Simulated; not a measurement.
Levels about the gap of amorphous germanium selenide (Ge₁₈Se₄₂) (60 atoms in a cell of 1763 Å³, 4.36 g/cm³; zone centre alone, so wide bands show as single levels with stretches between that a denser mesh fills), at the geometry that PBE-D3(BJ) relaxed, where it gives 0.1 GPa on a denser mesh. The participation number counts the atoms over which a state spreads; weights are charges in smoothed Voronoi cells. The levels come from a single point, so bond lengths are those of that geometry. Method of the levels: PBE-D3(BJ), scalar-relativistic without spin-orbit coupling, PAW (unnamed code default set, large-core Se). Sampling: the zone centre alone; Fermi-Dirac width 0.05 eV; no spin polarisation.

Preparation: random packing, a CHGNet melt and quench, and a DFT relaxation. The hot cell started wider than the set density and was brought back towards it in steps. It is the lowest in DFT energy of 3 quenches. It is a model cell: composition and starting density were chosen by hand, and all elements were melted together. The geometry includes D3(BJ) dispersion. Its density started from a set value of 4.40 and ended at 4.36 g/cm³. Cooling (nominally 96 K/ps over its main leg) ran many orders faster than in experiment, which tends to leave more defects and strain. One small periodic cell is one sample of the glass; other quenches scatter about these values. Volume and shape were free in the relaxation.

```csv
"E - E(highest filled), eV",filling,participation number,largest on,weight Se,weight Ge
-0.70,filled,29.4,"Se, 2 neighbours",0.90,0.10
-0.65,filled,30.0,"Se, 2 neighbours",0.88,0.12
-0.58,filled,10.9,"Se, 2 neighbours",0.92,0.08
-0.56,filled,17.0,"Se, 2 neighbours",0.90,0.10
-0.37,filled,17.0,"Se, 2 neighbours",0.88,0.12
-0.14,filled,15.4,"Se, 2 neighbours",0.85,0.15
0.00,filled,17.2,"Se, 2 neighbours",0.82,0.18
0.56,empty,38.7,"Se, 2 neighbours",0.74,0.26
0.71,empty,34.6,"Se, 2 neighbours",0.75,0.25
0.74,empty,28.7,"Se, 2 neighbours",0.76,0.24
0.84,empty,27.8,"Se, 2 neighbours",0.76,0.24
0.95,empty,40.3,"Ge, 4 neighbours",0.72,0.28
1.04,empty,34.6,"Se, 2 neighbours",0.75,0.25
1.06,empty,40.3,"Se, 2 neighbours",0.70,0.30
```

Most localised among these is the filled level at -0.58 eV, on a Se atom, which has 2 neighbours (Se 2.39 Å, Ge 2.40 Å).
